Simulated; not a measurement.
H on the 1x1 (110) surface of IrAl (cut with top plane Al + Ir), one in a 1x1 cell, energies for each (12.9 Å²). Energies are against ½ H2(g), without zero-point or thermal terms; each row is named by its start.

Host crystal: IrAl, a metal or without a clear band gap (PBE).

Calculation: PBE (plane waves to 420 eV, PAW).

Model: 9-atom slab, 6.6 Å thick at the start under the adsorbate (thin: gaps and levels are the slab's own), 10x8x1 mesh, Fermi-Dirac 0.1 eV, dipole correction, 4 atoms held, the rest relaxed; each run with such symmetry as its start has; no spin, no spin-orbit, no U, no dispersion correction.

A negative adsorption energy means that the adsorbate is more stable on the surface than in its reference. Starts that drift may end in the same place. Heights count from the host atoms within 0.3 Å of the top one.

```
starting site    E_ads (eV)  height (Å)  nearest host atom (Å)  bonded to  Δ work function (eV)  lateral drift (Å)
---------------  ----------  ----------  ---------------------  ---------  --------------------  -----------------
top Al                  [?]        1.63                Al 1.63         Al                  1.06                0.0
top Ir                -0.62        1.54                Ir 1.61         Ir                 -0.02                0.0
hollow Al-Ir-Ir       -0.35        1.05                Ir 1.87       2 Ir                 -0.32                0.3
hollow Al-Al-Ir       -0.64        1.47                Ir 1.62         Ir                  0.02                1.1
```

Task: What belongs in the gap?

Result: 
- top Al, E_ads (eV): 0.94
